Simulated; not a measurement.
The parent structure is CdS in the wurtzite structure (space group P6_3mc, No. 186; a = 4.1962 Å, c = 6.8295 Å). Axes: x lies along a and z along c of the hexagonal cell.

Computed with PBE/PAW, spin-orbit coupling left out.

Perturbation: tensor shear ε_xz = +1.00 % (engineering shear γ = 0.0200), atoms relaxed at fixed cell.

Q: Predict the stress tensor and what it implies for the stiffness.

A: Stress of the strained cell less that of the base (GPa, compression positive):
```
  -0.01    0.00   -0.30
   0.00    0.00    0.00
  -0.30    0.00    0.00
```

Then −Δσ/γ with γ = 2ε = 0.0200 gives relaxed-ion elastic constants: C55 ≈ 15 GPa.

No phonon test of stability was made.
